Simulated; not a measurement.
A user runs the unnamed code on NaLiYb2F8 (P1, 24 atoms in the cell) and asks whether the run is sound. The aim is a self-consistent single point with DFT, PBEsol, plane waves, default PAW files made with PBE.

Input as run:

Unnamed-code input:
```yaml
# NaLiYb2F8
crystal:
  lattice:
    - [5.175800, -4.103450, 0.000000]
    - [5.175800, 4.103450, 0.000000]
    - [0.000000, 0.000000, 6.967400]
  atoms:
    - { symbol: Yb, position: [0.445936, 0.928331, 0.252058], spin: 1.0 }
    - { symbol: Yb, position: [0.079743, 0.553712, 0.240779], spin: 1.0 }
    - { symbol: Yb, position: [0.544979, 0.074594, 0.755561], spin: 1.0 }
    - { symbol: Yb, position: [0.916469, 0.443082, 0.748581], spin: 1.0 }
    - { symbol: Na, position: [0.341001, 0.658803, 0.757331] }
    - { symbol: Na, position: [0.650708, 0.330402, 0.255948] }
    - { symbol: F, position: [0.081934, 0.911457, 0.245093] }
    - { symbol: F, position: [0.916236, 0.074705, 0.745006] }
    - { symbol: F, position: [0.693824, 0.745024, 0.742588] }
    - { symbol: F, position: [0.261088, 0.306142, 0.753212] }
    - { symbol: F, position: [0.309481, 0.255300, 0.245363] }
    - { symbol: F, position: [0.747571, 0.700336, 0.250639] }
    - { symbol: F, position: [0.653375, 0.063965, 0.449374] }
    - { symbol: F, position: [0.935349, 0.342849, 0.045359] }
    - { symbol: F, position: [0.344684, 0.922403, 0.558386] }
    - { symbol: F, position: [0.063435, 0.664242, 0.953991] }
    - { symbol: F, position: [0.398719, 0.622839, 0.249210] }
    - { symbol: F, position: [0.610212, 0.388576, 0.760005] }
    - { symbol: F, position: [0.653776, 0.069858, 0.052506] }
    - { symbol: F, position: [0.932688, 0.345304, 0.448916] }
    - { symbol: F, position: [0.343040, 0.936005, 0.942614] }
    - { symbol: F, position: [0.066959, 0.663938, 0.547047] }
    - { symbol: Li, position: [0.005995, -0.005810, 0.000232] }
    - { symbol: Li, position: [0.002796, 0.003946, 0.500201] }
basis:
  ecutwfc: 420.0
  ecutrho_ratio: 1
kpoints:
  mp_grid: { grid: [3, 3, 2] }
hamiltonian:
  xc: pbesol
  pseudopotentials: { kind: paw }
magnetization:
  spin_polarized: true
scf:
  occupations: { method: fermi_dirac, width: 0.1 }
output:
  forces: true
  eigenvalues: true
  stress: true
```

Output, abridged:

```
WARN basis.ecutrho_ratio = 1 (ecutrho = 420 eV) is below the records' recommended cutoff
   [... lines left out ...]
Space group: P1 (ITA 1), of the structure as read, at distance tolerance 6.7e-5 Å
Magnetic group: BNS 1.1 (UNI 1), of the structure as read, at distance tolerance 6.7e-5 Å
k-points: 10 of 18 (time reversal used)
PAW frozen core: Yb, regenerated for the run's functional, and the local potential with it
PAW frozen core: Na, regenerated for the run's functional, and the local potential with it
PAW frozen core: F, regenerated for the run's functional, and the local potential with it
Initial density: superposition of atomic densities (chi_scale 0.1, normalization cell, long waves kept (reshape's long-wave potential 0.19 eV rms))
Starting moments: Σ|m| = 4 μB on 4 of 24 sites
Initial wavefunctions: pseudopotential atomic-orbital guess
Eigensolver: davidson
Functional: x = pbesol(κ = 0.804, μ = 0.12345679012345678), c = pbesol(β = 0.046)
SCF iter   1: F=—  HF=-70913.650990 eV  |F-HF|=—  |Δ(HF+E_count)|=         —  Δρ=3.89e-2 (↑3.89e-2 ↓3.70e-2)  dr2=1.60e1  dr2_m=4.67e-1  M=3.358 μB ∫|m|=3.456 μB  β_m=0.30  ethr=3.10e-3  ⟨swp⟩=6.0  Hψ=10841  notcnv=0  defer=6
Mixer restart at iter 1: flushing history
all-band conjugate gradients solve this SCF's bands
preconditioner: auto → Kerker (q_TF=auto, 2.620 Å⁻¹)
   [... lines left out ...]
SCF iter  33: F=—  HF=-70910.321824 eV  |F-HF|=—  |Δ(HF+E_count)|=  4.37e-11  Δρ=1.62e-7 (↑1.08e-7 ↓1.62e-7)  dr2=3.33e-10  dr2_m=8.18e-12  M=3.992 μB ∫|m|=4.302 μB  β_m=0.71  ethr=1.00e-12  ⟨swp⟩=2.0  Hψ=5140  notcnv=0  defer=376
SCF iter  34: F=-70910.321824 eV  HF=-70910.321824 eV  |F-HF|=3.30e-8  |Δ(HF+E_count)|=  1.75e-10  Δρ=2.79e-6 (↑6.46e-8 ↓2.79e-6)  dr2=2.70e-8  dr2_m=5.27e-9  M=3.992 μB ∫|m|=4.302 μB  ethr=1.00e-12  ⟨swp⟩=10.5  Hψ=14080  notcnv=0
SCF 1 converged in 34 iterations: F = -70910.321824 eV  dr2 = 2.70e-8
Magnetization: 3.9917 μB (117.9959 up, 114.0041 down)
Absolute magnetization: 4.3004 μB (∫|ρ↑−ρ↓|, with the PAW one-centre terms)
Spin contamination: 0.0017 ħ² per cell (⟨S²⟩ above its minimum at these occupations)
Per-site moments (μB) at R_I (Å): [(0.9286137992829689, 0.8707802157569763), (0.9213620520718256, 0.8751796709947992), (0.9395477322570948, 0.8796236767261603), (0.9135865096446703, 0.880868363573164), (9.435369790669504e-5, 0.9131271231799942), [...]
Free energy (F): -70910.321824 eV
Internal energy: -70909.344477 eV  (E = F + TS)
E sigma→0 (E₀):  -70909.833151 eV
Entropy (-TS):   -0.977347 eV (-40.723 meV/atom)
Fermi energy:    5.387126 eV
--- Forces (eV/Å), atoms counted from 1 ---
   [... lines left out ...]
  P = ⅓ Tr σ = -3.7001 GPa (-37.001 kbar)
  The stress holds the Pulay correction, which leaves out the density cutoff's part. Without it, at fixed plane waves, as pw.x and ABINIT print it …
settings of this run that can trade accuracy for cost: basis.ecutrho_ratio < 4. Do not mix this run's numbers with those of runs without the same settings …
```

Problem. Can these results be used? Check the input.

Solution. The run is not sound. The fault is a density cutoff or grid that is too coarse. The charge density holds wave vectors up to twice those of the orbitals (four times the energy cutoff), and augmentation charges need more still. To fix it, restore the density cutoff. The run converged in 34 iterations without an error; against the sound input the free energy goes down by 105 meV/atom, the pressure goes from -0.01 to -3.70 GPa, the largest force goes from 1.113 to 1.088 eV/Å and the size of the net moment stays at 0.17 μB/atom. The full log also holds (shortened here): “WARN basis.ecutrho_ratio = 1 (ecutrho = 420 eV) is below the records' recommended cutoff”. At a fixed set of plane waves, without the program's Pulay estimate, the pressure is -4.33 GPa against -0.70 GPa.

The sound input it was made from differs as follows (other fixes are possible):
```diff
-  ecutrho_ratio: 1
```

With that input, the run converged in 37 iterations: free energy E − TS (on the zero of these files) -70907.7964 eV; Fermi level (on the code's own zero) 5.37 eV; pressure -0.01 GPa; largest force (vector length) 1.113 eV/Å; size of the cell's spin moment 3.99 μB (DFT, PBEsol, plane waves, default PAW files made with PBE).

On the sound input: the starting cell comes from a database of published, mostly measured structures (it also holds non-ambient and calculated ones), without a prior relaxation at this level. Its atoms were displaced at random from the sites of space group no. 15. The magnetic order is the one reached from the typed start; others were not searched systematically. With U or open f shells several self-consistent states can exist. The f electrons are in the valence without U or exact exchange, which can misplace them near the Fermi level. Spin-orbit terms, which matter for f shells, are left out. Forces in this geometry exceed 1 eV/Å. The unnamed code's pressure includes its estimate of the finite-basis (Pulay) stress. Without the estimate this run gives -0.70 GPa. Without a gap this mesh is coarse (it stands for a supercell whose shortest vector is 14 Å).
